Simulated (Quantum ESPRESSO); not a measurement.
Density of states of AgF2 (P2_1/c, 6 atoms in the cell).

```
CELL_PARAMETERS angstrom
      3.68139     0.00000     0.00000
      0.00000     5.18939     0.00000
     -3.53063     0.00000     4.62081
ATOMIC_POSITIONS crystal
  Ag 0.00000 0.50000 0.50000
  Ag 0.00000 0.00000 0.00000
  F  0.76615 0.20661 0.19731
  F  0.23385 0.79339 0.80269
  F  0.23385 0.70661 0.30269
  F  0.76615 0.29339 0.69731
```

Method of the run: PBEsol, GBRV 1.5 ultrasoft (PBESOL) pseudopotentials (plane waves; Quantum ESPRESSO 7.5).

SCF settings: ecutwfc = 40 Ry; ecutrho = 320 Ry; occupations = smearing; smearing = fermi-dirac; degauss = 0.0036749 Ry; potentials = {Ag: ag_pbesol_v1.4.uspp.F.UPF, F: f_pbesol_v1.4.uspp.F.UPF}; K_POINTS = automatic 7 4 4 0 0 0; conv_thr = 1e-09 Ry. Keys of the DOS step: nscf.calculation = nscf; nscf.nbnd = 42; nscf.startingwfc = random; nscf.diago_thr_init = 1e-06; nscf.diagonalization = cg; nscf.K_POINTS = automatic 14 8 8 0 0 0; dos.x.fildos = dos.dat; dos.x.Emin = -15 eV; dos.x.Emax = 30 eV; dos.x.DeltaE = 0.05 eV; dos.x.ngauss = 0; dos.x.degauss = 0.00147 Ry.

The starting cell comes from a database of computed structures (which also holds hypothetical and non-ambient phases and stackings), without a prior relaxation at this level. The run gives no clean gap (levels at the Fermi energy touch, overlap or are partly filled at this smearing), which alone does not show that the compound is a metal. The run was made without spin polarisation, while Ag(II) is a d9 ion with an unpaired electron and AgF2 at ambient conditions is an antiferromagnetic insulator; the half-filled states at the Fermi level belong to this non-magnetic state.

Total DOS (both spins), as means of the tabulated values in each energy bin; the zero is the program's Fermi level or highest filled level, and the curve is cut to this window:

```
E (eV) | states/eV/cell
    -7.75 |  0.00
    -7.25 |  0.00
    -6.75 | ## 0.83
    -6.25 | ########### 4.59
    -5.75 | ####### 3.16
    -5.25 | ############### 6.37
    -4.75 | ################### 8.19
    -4.25 | ################# 7.13
    -3.75 | ################### 8.20
    -3.25 | ######### 3.78
    -2.75 | ################ 6.88
    -2.25 | ############################## 12.8
    -1.75 | #################### 8.63
    -1.25 | ################## 7.76
    -0.75 | ######### 3.92
    -0.25 | ########## 4.09
     0.25 | ###### 2.43
     0.75 | ### 1.34
     1.25 |  0.09
     1.75 |  0.00
     2.25 |  0.00
     2.75 |  0.11
```

Around zero the curve holds about 2.8 states/eV/cell.
